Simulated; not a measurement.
Start of a relaxation of a free triangular strip chain of Ta atoms:

```
CELL_PARAMETERS angstrom
     13.50000     0.00000     0.00000
      0.00000    11.00000     0.00000
      0.00000     0.00000     2.59200
ATOMIC_POSITIONS crystal
  Ta 0.42000 0.50000 0.00000
  Ta 0.58000 0.50000 0.50000
```
Starting moments (μB, in the order of the record's atoms Ta Ta): 1.0 1.0.

The numbers are results of PBE (plane waves to 420 eV, PAW), not measurements. Mesh 1×1×116. Collinear spin, started with parallel moments. It repeats along c; a and b span vacuum. A hypothetical model. Values not marked SOC lack spin–orbit coupling. Fermi–Dirac width 0.02 eV. Atoms and the period are free.

**Question.** What does it relax into, and how much energy is released?

**Answer.** The free energy falls by 0.119 eV a period.

```
CELL_PARAMETERS angstrom
     13.50000     0.00000     0.00000
      0.00000    11.00000     0.00000
      0.00000     0.00000     2.73650
ATOMIC_POSITIONS crystal
  Ta 0.42224 0.50000 0.00000
  Ta 0.57776 0.50000 0.50000
```
